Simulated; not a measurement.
N on the O site (N_O) in rutile SnO2: one set of geometries, relaxed with PBE, evaluated (PAW, plane waves to 420 eV, 500 eV under r2SCAN) with PBE, r2SCAN.

Details: 72-site cell; 2×2×2 shifted k-points; start: the O site; no spin–orbit coupling; energies good to tenths of an eV; PBE's gap is too narrow, so levels and Fermi-level ranges are squeezed; flagged in the runs: a host whose relaxation on this sampling wasn't shown to rest, a strain field that reaches the edge of the cell.

```csv
quantity,PBE,r2SCAN
host gap (eV),0.68,1.33
"neutral formation energy against N2 molecule in a box, O2 molecule in a box (eV)",4.51,4.45
largest moment on one atom at charge 0 (μB),0.69,0.74
```

PBE narrows the gap by 0.65 eV against r2SCAN, the highest level run.

The program is a quantum-chemistry and plane-wave code.
